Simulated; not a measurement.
# Band offsets of GaP against AlAs

Offsets in eV, GaP less AlAs, by the potential line-up in superlattices of n layers of AlAs and m of GaP; lattices are PBE's; HSE06 edges stand on the PBE line-up; where a layer carries a field, the mean of both interfaces. On (001), left-anion means that AlAs ends on As at both interfaces (Ga–As bonds across them), left-cation that it ends on Al at both (Al–P bonds), and plain that there is one of each. Materials are held in the type named, stable or not.

Methods: PBE (plane waves to 420 eV, PAW); HSE06 (plane waves to 420 eV, PAW). Geometries and values that name no level are of the first. Spin–orbit coupling is left out; PBE gaps are too small against experiment. HSE06 ran on meshes of its own (5×5×4, 5×4×5, 6×6×2); its edges and gaps are taken over the mesh and over extra points off it, mostly where PBE has its edges.

| type and plane | in-plane lattice | n/m | interfaces | ΔEv PBE | ΔEc PBE | ΔEv HSE06 | ΔEc HSE06 |
|---|---|---|---|---|---|---|---|
| (1) zinc blende (001) | AlAs | 6/6 | left-anion | +0.32 | -0.23 | +0.35 | -0.05 |
| (2) zinc blende (001) | AlAs | 6/6 | left-cation | +0.29 | -0.27 | +0.32 | -0.09 |
| (3) zinc blende (001) | AlAs | 6/6 | plain | +0.31 | -0.25 | +0.34 | -0.07 |
| (4) zinc blende (001) | GaP | 6/6 | left-anion | -0.06 | +0.34 | -0.05 | +0.48 |
| (5) zinc blende (001) | GaP | 6/6 | left-cation | -0.09 | +0.31 | -0.08 | +0.45 |
| (6) zinc blende (001) | GaP | 6/6 | plain | -0.07 | +0.33 | -0.06 | +0.47 |
| (7) zinc blende (110) | AlAs | 7/7 | plain | +0.24 | -0.49 | +0.26 | -0.24 |
| (8) zinc blende (110) | GaP | 7/7 | plain | -0.22 | +0.52 | -0.21 | +0.66 |
| (9) zinc blende (111) | AlAs | 4/5 | plain | +0.18 | -0.58 | +0.22 | -0.44 |
| (10) zinc blende (111) | GaAs | 4/5 | plain | +0.17 | -0.63 | +0.20 | -0.49 |
| (11) zinc blende (111) | GaP | 4/5 | plain | -0.19 | +0.27 | -0.19 | +0.43 |
